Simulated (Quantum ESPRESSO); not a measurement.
A series of runs on KTaO3 (Pm-3m, 5 atoms in the cell)

```yaml
crystal:
  lattice:
    - [3.94135, 0.00000, 0.00000]
    - [0.00000, 3.94135, 0.00000]
    - [0.00000, 0.00000, 3.94135]
  atoms:
    - { symbol: K, position: [0.50000, 0.50000, 0.50000] }
    - { symbol: Ta, position: [0.00000, 0.00000, 0.00000] }
    - { symbol: O, position: [0.00000, 0.50000, 0.00000] }
    - { symbol: O, position: [0.50000, 0.00000, 0.00000] }
    - { symbol: O, position: [0.00000, 0.00000, 0.50000] }
```

Base run A: PBEsol, PseudoDojo standard norm-conserving (PBESOL) pseudopotentials (Quantum ESPRESSO), self-consistent single point.

Its settings: ecutwfc = 85 Ry; occupations = smearing; smearing = fd; degauss = 0.0036749 Ry; potentials = {K: K.upf, Ta: Ta.upf, O: O.upf}; K_POINTS = automatic 8 8 8 0 0 0; conv_thr = 1e-10 Ry; mixing_beta = 0.4.

The starting cell comes from a database of computed structures (which also holds hypothetical and non-ambient phases and stackings), without a prior relaxation at this level. Its lattice was rescaled by a random factor within 2.5 % of one. Spin-orbit coupling is off. In the base run, with a pressure of about 6 GPa the cell is away from its equilibrium volume at this level.

A dash stands where there is no value to compare (another energy zero or no entropy term, no result, no spin, no clean gap, or a mesh too coarse for one). 

Runs:
- B: HUBBARD: default → atomic; U Ta-5d 1 eV [PBEsol+U]
- C: HUBBARD: default → atomic; U Ta-5d 2 eV [PBEsol+U]
- D: HUBBARD: default → atomic; U Ta-5d 3 eV [PBEsol+U]
- E: HUBBARD: default → atomic; U Ta-5d 4 eV [PBEsol+U]
- F: HUBBARD: default → atomic; U Ta-5d 5 eV [PBEsol+U]
- G: HUBBARD: default → atomic; U Ta-5d 6 eV [PBEsol+U]
- H: HUBBARD: default → atomic; U Ta-5d 7 eV [PBEsol+U]
- I: HUBBARD: default → atomic; U Ta-5d 8 eV [PBEsol+U]

```json
[
 {"run": "A", "pressure (GPa)": "5.84", "gap on the mesh (eV)": "2.223", "Hubbard energy (eV/atom)": "–"},
 {"run": "B", "pressure (GPa)": "5.52", "gap on the mesh (eV)": "2.251", "Hubbard energy (eV/atom)": "0.243"},
 {"run": "C", "pressure (GPa)": "5.20", "gap on the mesh (eV)": "2.282", "Hubbard energy (eV/atom)": "0.485"},
 {"run": "D", "pressure (GPa)": "4.88", "gap on the mesh (eV)": "2.316", "Hubbard energy (eV/atom)": "0.726"},
 {"run": "E", "pressure (GPa)": "4.57", "gap on the mesh (eV)": "2.352", "Hubbard energy (eV/atom)": "0.966"},
 {"run": "F", "pressure (GPa)": "4.27", "gap on the mesh (eV)": "2.393", "Hubbard energy (eV/atom)": "1.205"},
 {"run": "G", "pressure (GPa)": "3.97", "gap on the mesh (eV)": "2.437", "Hubbard energy (eV/atom)": "1.443"},
 {"run": "H", "pressure (GPa)": "3.69", "gap on the mesh (eV)": "2.486", "Hubbard energy (eV/atom)": "1.679"},
 {"run": "I", "pressure (GPa)": "3.43", "gap on the mesh (eV)": "2.540", "Hubbard energy (eV/atom)": "1.913"}
]
```

Run B against A: The pressure goes from 5.84 to 5.52 GPa and the gap on the mesh goes from 2.223 to 2.251 eV.

Run F against A: The pressure goes from 5.84 to 4.27 GPa and the gap on the mesh goes from 2.223 to 2.393 eV.
